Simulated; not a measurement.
## Response to strain in hypothetical zinc blende ScBi

Base system: ScBi in the zinc blende structure (space group F-43m, No. 216; a = 6.7391 Å; a hypothetical phase, not in the database extracts checked). Axes: x, y, z lie along the cube axes.

Strains are applied to the cell and any free atomic positions relax; under biaxial strain the out-of-plane vector relaxes too.

Levels (PAW): PBE (420 eV, no SOC); PBEsol (420 eV, without spin-orbit coupling).

The base cell above is that of PBE; each level relaxes its own structures.

Notes on the quantities. energy relative to the base: free energy F.

```json
[
 {"case": "biaxial strain −4.08 %, plane normal [001], relaxed out of plane", "energy relative to the base, PBE": "+6.2 meV/atom", "energy relative to the base, PBEsol": "(withheld)"},
 {"case": "biaxial strain −0.55 %, plane normal [001], relaxed out of plane", "energy relative to the base, PBE": "+0.1 meV/atom", "energy relative to the base, PBEsol": "0.0 meV/atom"},
 {"case": "biaxial strain +2.89 %, plane normal [001], relaxed out of plane", "energy relative to the base, PBE": "+1.3 meV/atom", "energy relative to the base, PBEsol": "-0.1 meV/atom"},
 {"case": "biaxial strain +3.07 %, plane normal [001], relaxed out of plane", "energy relative to the base, PBE": "+1.4 meV/atom", "energy relative to the base, PBEsol": "-0.2 meV/atom"},
 {"case": "isotropic strain −6.00 %", "energy relative to the base, PBE": "+169 meV/atom", "energy relative to the base, PBEsol": "(withheld)"},
 {"case": "uniaxial strain ε_yy = +0.94 %", "energy relative to the base, PBE": "+0.4 meV/atom", "energy relative to the base, PBEsol": "(withheld)"},
 {"case": "uniaxial strain ε_yy = +5.33 %", "energy relative to the base, PBE": "+13 meV/atom", "energy relative to the base, PBEsol": "(withheld)"},
 {"case": "uniaxial strain ε_yy = +5.85 %", "energy relative to the base, PBE": "+16 meV/atom", "energy relative to the base, PBEsol": "+16 meV/atom"},
 {"case": "uniaxial strain ε_zz = +5.10 %", "energy relative to the base, PBE": "+12 meV/atom", "energy relative to the base, PBEsol": "+12 meV/atom"},
 {"case": "tensor shear ε_yz = +0.68 %", "energy relative to the base, PBE": "+0.1 meV/atom", "energy relative to the base, PBEsol": "+0.1 meV/atom"},
 {"case": "tensor shear ε_xz = −0.91 %", "energy relative to the base, PBE": "+0.2 meV/atom", "energy relative to the base, PBEsol": "(withheld)"}
]
```

Problem. Complete the table.

Solution. 
- biaxial strain −4.08 %, plane normal [001], relaxed out of plane, energy relative to the base, PBEsol: +4.4 meV/atom
- isotropic strain −6.00 %, energy relative to the base, PBEsol: +176 meV/atom
- uniaxial strain ε_yy = +0.94 %, energy relative to the base, PBEsol: +0.4 meV/atom
- uniaxial strain ε_yy = +5.33 %, energy relative to the base, PBEsol: +13 meV/atom
- tensor shear ε_xz = −0.91 %, energy relative to the base, PBEsol: +0.1 meV/atom

The two levels differ by at most about 7.4 meV/atom. Under tensile biaxial strain of about 3 %, PBE puts the cell 1.3 to 1.4 meV/atom above the base, while PBEsol finds it level with the base to within 0.2 meV/atom. Differences of 0.1 to 0.2 meV/atom are too small to rank cases by, and the small negative values don't settle whether the cubic cell is a minimum under PBEsol.

No phonon test of stability was made. The final runs are not spin-polarised.
